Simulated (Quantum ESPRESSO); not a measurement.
## Sensitivity of a calculation on the (001) slab of Ta (cut from a parent of space group no. 229; 4 atoms in the cell) to its settings

```yaml
crystal:
  lattice:
    - [3.38897, 0.00000, 0.00000]
    - [0.00000, 3.38897, 0.00000]
    - [0.00000, 0.00000, 20.96480]
  atoms:
    - { symbol: Ta, position: [0.00000, 0.00000, 0.46053] }
    - { symbol: Ta, position: [0.50000, 0.50000, 0.38159] }
    - { symbol: Ta, position: [0.00000, 0.00000, 0.61841] }
    - { symbol: Ta, position: [0.50000, 0.50000, 0.53947] }
```

Base run A: Quantum ESPRESSO with PBE, PseudoDojo standard norm-conserving (PBE) pseudopotentials, self-consistent single point.

Its settings: ecutwfc = 60 Ry; occupations = smearing; smearing = gauss; degauss = 0.0036749 Ry; mixing_mode = local-TF; potentials = {Ta: Ta.upf}; K_POINTS = automatic 10 10 1 0 0 0; conv_thr = 1e-09 Ry; mixing_beta = 0.4.

The starting cell comes from a database of computed structures (which also holds hypothetical and non-ambient phases and stackings), without a prior relaxation at this level. The slab is cut from that crystal, and its faces are unrelaxed. Its lattice was rescaled in the plane by a random factor within 2.5 % of one. Spin polarisation is off. In the base run, forces exceed 1 eV/Å.

ΔF is the free energy per atom less that of run A. A dash stands where there is no value to compare (another energy zero or no entropy term, no result, no spin, no clean gap, or a mesh too coarse for one). Total energies depend on the potentials, the functional and any Hubbard or dispersion term, so they are compared only between runs that share all of them.

Runs:
- B: degauss: 0.0036749 Ry → 0.0147 Ry
- C: vdw_corr: default → grimme-d3; dftd3_version: default → 4; dftd3_threebody: default → false [PBE-D3(BJ)]
- D: K_POINTS: automatic 10 10 1 0 0 0 → automatic 8 8 1 0 0 0
- E: conv_thr: 1e-09 Ry → 7.3e-06 Ry
- F: input_dft: default → pw91 [PW91]
- G: ecutwfc: 60 Ry → 78 Ry

```
run  ΔF (meV/atom)  largest force (eV/Å)  k-points
---  -------------  --------------------  --------
A             0.00                 1.485        21
B            -11.0                 1.466        21
C                –                 1.605        21
D            -0.02                 1.453        15
E             0.01                 1.473        21
F                –                 1.518        21
G            -0.54                 1.485        21
```

Run B against A: The free energy drops by 11.0 meV/atom and the largest force goes from 1.485 to 1.466 eV/Å.

Run C against A: The largest force goes from 1.485 to 1.605 eV/Å.

Run E against A: The free energy stays essentially unchanged (within 1 meV/atom) and the largest force goes from 1.485 to 1.473 eV/Å.
